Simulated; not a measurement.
Rock-salt LaSe, treated with rVV10 (PAW).

Run with plane-wave cutoff 500 eV, scalar-relativistic PAW data made under PBE.

Computed at the level's own relaxed cell.

**Question.** Give the computed volume per atom and lattice constant a.

**Answer.** 
volume per atom: 29.10 Å³/atom
lattice constant a: 6.152 Å

Note: the volume lies 5 % above that of the published cell.

Spin–orbit coupling is not included.

The computed numbers hold no vibrational or temperature effects.

Computing time: about 50 core-seconds (a rough figure).
